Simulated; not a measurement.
## Si: response to strain

Base system: Si in the diamond structure (space group Fd-3m, No. 227; a = 5.470 Å). Axes: x, y, z lie along the cube axes.

Strains are applied to the cell and any free atomic positions relax.

Computed with PBE, scalar-relativistic without spin-orbit coupling.

Notes on the quantities. pressure: mean of the normal stresses, compression positive.

```json
[
 {"case": "base", "smallest direct gap": "2.55 eV", "gap character": "–", "pressure": "0.00 GPa", "band gap": "0.61 eV"},
 {"case": "tensor shear ε_xy = +0.29 %", "smallest direct gap": "2.49 eV", "gap character": "indirect, Γ → Γ–X (80 % along)", "pressure": "0.00 GPa", "band gap": "0.59 eV"},
 {"case": "tensor shear ε_xy = +0.57 %", "smallest direct gap": "2.44 eV", "gap character": "indirect, Γ → Γ–X (80 % along)", "pressure": "0.00 GPa", "band gap": "0.56 eV"},
 {"case": "tensor shear ε_xy = +2.00 %", "smallest direct gap": "2.15 eV", "gap character": "indirect, Γ → X", "pressure": "0.03 GPa", "band gap": "0.28 eV"},
 {"case": "tensor shear ε_xy = +0.86 %", "smallest direct gap": "2.38 eV", "gap character": "indirect, Γ → k = (0.400, 0.400, 0) in the run's primitive reciprocal basis", "pressure": "0.00 GPa", "band gap": "0.52 eV"},
 {"case": "tensor shear ε_xy = +1.71 %", "smallest direct gap": "2.21 eV", "gap character": "indirect, Γ → X", "pressure": "0.02 GPa", "band gap": "0.35 eV"},
 {"case": "tensor shear ε_xy = +1.43 %", "smallest direct gap": "2.27 eV", "gap character": "indirect, Γ → Γ–X (93 % along)", "pressure": "0.01 GPa", "band gap": "0.41 eV"},
 {"case": "tensor shear ε_xy = +1.14 %", "smallest direct gap": "2.33 eV", "gap character": "indirect, Γ → Γ–X (93 % along)", "pressure": "0.01 GPa", "band gap": "0.47 eV"}
]
```

Stability against distortions was not tested. The zero or small gap of Si under tensor shear ε_xy = +2.00 % can change with the level of theory. k-point labels follow each cell's own Brillouin zone.
